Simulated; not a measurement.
A structure of (Ti,Al)C alloy cell Al7TiC8 (rock salt start) off equilibrium:

```xyz
16
Lattice="0.0000 4.3211 4.3211 4.3210 0.0001 4.3210 4.3211 4.3211 0.0000" Properties=species:S:1:pos:R:3 pbc="T T T"
Al    -0.0017     0.0028    -0.0019
Al     2.1581     2.1626    -0.0017
Ti     2.1602     0.0021     2.1595
Al     4.3181     2.1629     2.1581
Al    -0.0014     2.1626     2.1580
Al     2.1612     4.3243     2.1589
Al     2.1582     2.1634     4.3178
Al     4.3183     4.3238     4.3185
C      2.1614     2.1408     2.1626
C      4.3410     4.3183     2.1625
C      4.3233     2.1575     4.3237
C      6.4833     4.3182     4.3041
C      2.1620     4.3182     4.3412
C      4.3236     6.4784     4.3240
C      4.3040     4.3181     6.4837
C      6.4828     6.4994     6.4838
```

Calculation: PBE (plane waves to 420 eV, PAW). No spin–orbit coupling; the runs are not spin-polarised. Its k-point mesh 6×6×6, Fermi–Dirac width 0.05 eV.

Task: What forces act on the atoms (eV/Å, in the order given), and what is the pressure?

Result: 
```csv
atom,Fx,Fy,Fz
Al1,0.025,-0.036,0.025
Al2,0.025,-0.028,0.025
Ti3,0.005,-0.020,0.013
Al4,0.030,-0.029,0.029
Al5,0.021,-0.027,0.029
Al6,-0.004,-0.027,0.015
Al7,0.024,-0.032,0.035
Al8,0.031,-0.035,0.030
C9,-0.012,0.544,-0.024
C10,-0.541,0.030,-0.021
C11,-0.032,0.038,-0.035
C12,-0.020,0.033,0.510
C13,-0.018,0.032,-0.547
C14,-0.034,0.039,-0.036
C15,0.515,0.032,-0.024
C16,-0.015,-0.516,-0.025
```

Pressure: -4.47 GPa.
